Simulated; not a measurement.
# Response to strain in AlNi3

Take AlNi₃ (space group P6_3/mmc, No. 194; a = 5.004 Å, c = 4.027 Å; weakly magnetic (sensitive to the mesh)) as the base. This is a hypothetical hexagonal form: the known compound Ni₃Al is cubic (L1₂, Pm-3m). Axes: x lies along a and z along c of the hexagonal cell.

Strains are applied to the cell and any free atomic positions relax.

The values are results of DFT with PBEsol, PAW potentials and a 420 eV plane-wave cutoff, scalar-relativistic without spin-orbit coupling, not measurements.

Notes on the quantities. energy relative to the base: free energy F; pressure: mean of the normal stresses, compression positive.

```tsv
change	energy relative to the base	largest site moment	pressure	shortest interatomic distance
base	0 meV/atom	0.17 μB	0.0 GPa	2.466 Å
isotropic strain +0.93 %	+5.2 meV/atom	0.18 μB	-5.3 GPa	2.488 Å
isotropic strain +1.68 %	+17 meV/atom	0.18 μB	-9.0 GPa	2.504 Å
uniaxial strain ε_xx = +0.71 %	+0.5 meV/atom	0.18 μB	-1.4 GPa	2.468 Å
tensor shear ε_xy = +3.75 %	+16 meV/atom	0.13 μB	0.7 GPa	2.393 Å
```

The magnetic state is the one reached from the starting moments; the real material's order can differ, and small cells can't hold many antiferromagnetic ones. Without a gap, meshes like the base's 11×11×12 leave anisotropic stresses uncertain by several tenths of a GPa, and small strain energies with them. Whether these cells are dynamically stable was not tested. Seeded moments were not kept for the base.
